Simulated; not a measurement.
## A computed series for TiO2: pressure series

Base system: TiO₂ in the anatase structure (space group I4_1/amd, No. 141; a = 3.770 Å, c = 9.552 Å).

Cell and atoms are relaxed at each pressure.

Computed with plane-wave PAW DFT at the PBEsol level (unnamed code 420 eV), scalar-relativistic without spin-orbit coupling.

| pressure (GPa) | volume per atom (Å³/atom) |
|---|---|
| -1 | 11.375 |
| 0 | 11.312 |
| 0.3 | 11.295 |
| 0.7 | 11.269 |
| 1.5 | 11.220 |
| 3 | 11.130 |
| 5 | 11.012 |
| 7.5 | ? |
| 10 | 10.733 |

Task: Fit the third-order Birch–Murnaghan form P(V) = (3B₀/2)[(V₀/V)^(7/3) − (V₀/V)^(5/3)]·[1 + (3/4)(B₀′ − 4)((V₀/V)^(2/3) − 1)] (squares taken in P) to the rows shown and predict the withheld row.

Result: Least squares on the printed values gives V₀ = 11.313 Å³/atom, B₀ = 181 GPa, B₀′ = 1.9; this predicts 10.870 Å³/atom, and the run gives 10.871 Å³/atom, in agreement.

Load acts through the strain it causes; cell and atoms are relaxed under it. No phonon test of stability was made. Competing high-pressure phases were not computed. The base started in C2/c and relaxed to I4_1/amd at this level. The final runs are not spin-polarised.
